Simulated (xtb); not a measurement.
xtb 6.7.1, GFN2-xTB: Nb(S)(F)(NEt2)2 (CC[N](CC)[Nb]([F])(=[S])[N](CC)CC), 33 atoms. The geometry is a generated start, not checked to be a minimum at this level.

```yaml
method: GFN2-xTB
"--acc": 1 (default)
"--etemp (K)": 300 (default)
detailed input (--input): "none: ANC optimiser, Lindh (1995) Hessian, microcycle=20, maxdispl=1.0, hlow=0.01 (default)"
basis_functions: 84
valence_electrons: 80
```

Charge 0 and multiplicity 1 are set for this test and not shown to be the ground state.

The structure is relaxed from this start with --opt LEVEL for the levels crude, sloppy, loose, lax, normal, tight, vtight, extreme, once each. Up to the end of the extreme run atoms move by at most 1.3 Å along an axis.

Task: What is the loosest level that ends within 1 meV of the extreme run, and how many cycles does it take?

Result: normal: 42 cycles against 68, ending 0.47 meV above.

```tsv
level	cycles	energy above the extreme run (meV)	gradient norm (eV/Å)
crude	1	36	0.19
sloppy	1	36	0.19
loose	1	36	0.19
lax	9	30	0.061
normal	42	0.47	0.026
tight	48	0.19	0.011
vtight	68	under 0.01	0.0017
extreme	68	—	0.0017
```
